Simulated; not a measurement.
## The clean (110) surface of bcc Mo in a 2x2 cell

These are PBE (plane waves to 420 eV, PAW) values and carry that method's errors.

Model: 16-atom slab, 6.5 Å thick at the start (thin: gaps and levels are the slab's own), 6x6x1 mesh, Fermi-Dirac 0.1 eV, dipole correction, 8 atoms held, the rest free to relax from an already relaxed start, which they did not leave; held to the start's symmetry, so lower structures may exist; no spin, no spin-orbit, no U.

The work function of the top face comes out as 4.59 eV. The cost is roughly 2.9 core-minutes.
